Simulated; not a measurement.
**The (112) surface of germanium (in the relaxation like top atoms buckled by 0.4 Å), 1 pair of surface atoms bonded, Cl on a one-bond Ge at depth 1.2 Å, H on the other 5 dangling bonds (bottom of the slab: built like the top, H on every dangling bond, free)**…

The numbers are results of PBE (plane waves to 420 eV, PAW), not measurements.

Set-up: 52 atoms, 13.5 Å thick at the start with caps and adatoms (thin: gaps and levels are the slab's own); mesh 4x3x1; 0.025 eV smearing; dipole correction on; 8 atoms held, the rest relaxed; no symmetry held; no spin, no spin-orbit, no U. In PBE it is, or lies within 0.01 eV a 1x1 cell of, the lowest of the 3 structures of its composition computed so far; larger cells were not tried.

```json
{
 "gap_of_the_slab_on_its_k_mesh": "0.76 eV",
 "highest_filled_level_below_the_top_vacuum_level": "4.96 eV",
 "energy_released_by_relaxation": "0.93 eV",
 "cost": "about 25 core-minutes (a rough figure)"
}
```
